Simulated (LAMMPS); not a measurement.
Symmetric tilt boundaries about [1-10] in Au (fcc) at 0 K, each the lowest of many starting structures.

Computed with classical force field (static), pair style eam, the elements' _u3.eam files (universal-3 set of Foiles, Baskes and Daw); code LAMMPS.

```csv
rotation (°),energy,Σ,excess volume,plane
20.1,0.419 J/m²,33,0.12 Å,(118)
22.8,0.435 J/m²,51,0.13 Å,(117)
26.5,0.478 J/m²,19,0.14 Å,(116)
31.6,0.481 J/m²,27,0.16 Å,(115)
38.9,0.416 J/m²,9,0.09 Å,(114)
44,0.392 J/m²,57,0.09 Å,(227)
50.5,0.212 J/m²,11,0.12 Å,(113)
55.9,0.197 J/m²,41,0.15 Å,(338)
70.5,0.387 J/m²,3,0.04 Å,(112)
86.6,0.406 J/m²,17,0.04 Å,(223)
99.4,0.238 J/m²,43,-0.10 Å,(556)
109,0.002 J/m²,3,0.00 Å,(111)
116,0.116 J/m²,113,0.21 Å,(998)
118,0.165 J/m²,67,0.31 Å,(776)
130,0.475 J/m²,11,0.18 Å,(332)
136,0.553 J/m²,57,0.19 Å,(774)
141,0.547 J/m²,9,0.21 Å,(221)
145,0.571 J/m²,89,0.20 Å,(994)
148,0.560 J/m²,27,0.17 Å,(552)
153,0.543 J/m²,19,0.19 Å,(331)
157,0.556 J/m²,51,0.17 Å,(772)
160,0.537 J/m²,33,0.19 Å,(441)
162,0.516 J/m²,83,0.17 Å,(992)
164,0.489 J/m²,51,0.19 Å,(551)
```

Caution (rows 31.6; 55.9; 99.4): the lowest energy was reached by under three starts, so a lower structure may have been missed.
